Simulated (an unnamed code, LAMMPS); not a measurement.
Amorphous Ge, 512 atoms, melt quenched at 10 K/ps, density 0.99 of the crystal's

Cell 23.12 × 23.12 × 23.12 Å, Ge512, 512 atoms. Prepared with LAMMPS with Tersoff's 1989 multicomponent potential (SiCGe.tersoff): melt at 3500 K, cooled from 2600 to 500 K at 10 K/ps at fixed volume, minimised. The crystal that the density refers to is larger than the measured one, so the classical minimum is under tension in this cell (pressure -3.4 GPa, against 0.1 GPa by DFT after its steps in the same cell). 

That structure was relaxed on with PBE, support functions at accuracy medium on the grid of 370 eV (unnamed code). Basis: localised support functions (accuracy medium) on a full density matrix. k-points: zone centre alone; occupations: Fermi-Dirac, 0.030 eV; spin polarisation not allowed. No spin-orbit coupling.

Geometry partly relaxed: the largest remaining force component is 0.174 eV/Å.

Task: What does DFT change in the classical structure?

Result: Atoms move by 0.287 Å root mean square, 1.50 Å at most.
```csv
quantity,classical minimum,after DFT steps
3-fold atoms (%),0.2,1.8
4-fold atoms (%),82.6,87.5
5-fold atoms (%),16.6,10.7
6-fold atoms (%),0.6,0.0
spread of bond angles (°),15.6,15.0
"energy over the crystal(s), each by its own level (eV/atom)",0.295,0.190
```
